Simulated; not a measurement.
## bcc Mo: the defect V_Mo+Nb_Mo

Computed with PBE, PAW (plane waves to 420 eV). Cell and caveats: 54-site cell; 4×4×4 shifted k-points; start: the Mo site; Mo 2.74 Å away; not converged in cell size; the relaxation kept the symmetry of the starting site; relaxed from one start, so a lower configuration may exist.

Neighbours after relaxation, in Å: of the emptied site: Nb 2.65, Mo 2.71, Mo 2.71, Mo 2.71, Mo 2.72, Mo 2.74, Mo 2.74, Mo 2.74 (the shell may go on); of the Nb atom: Mo 2.73, Mo 2.73, Mo 2.73, Mo 2.77, Mo 2.77, Mo 2.77, Mo 2.84.

Formation energies E_f are those of the neutral cell. Chemical conditions: host crystal and elements as references (Δμ(Mo) = 0.00 eV, Δμ(Nb) = 0.00 eV; Nb taken from its element, since no compound that bounds it was computed at this level; only phases computed here count, gases as isolated molecules at 0 K). Reference phases: Mo: bcc Mo, Nb: bcc Nb.

The name describes the start; the neighbours show where the atoms ended.

| charge | moment (μB) | point group | largest move off a lattice site (Å) | E_f, host crystal and elements as references (eV) |
|---|---|---|---|---|
| 0 | not spin-polarised | C3v | 0.09 | 2.61 |

Point groups are those of the whole cell at tolerances of 0.03 and 0.1 Å ("near" where only the looser one holds); none is given for unsettled states.

All states together cost about 40 core-minutes (a rough figure).
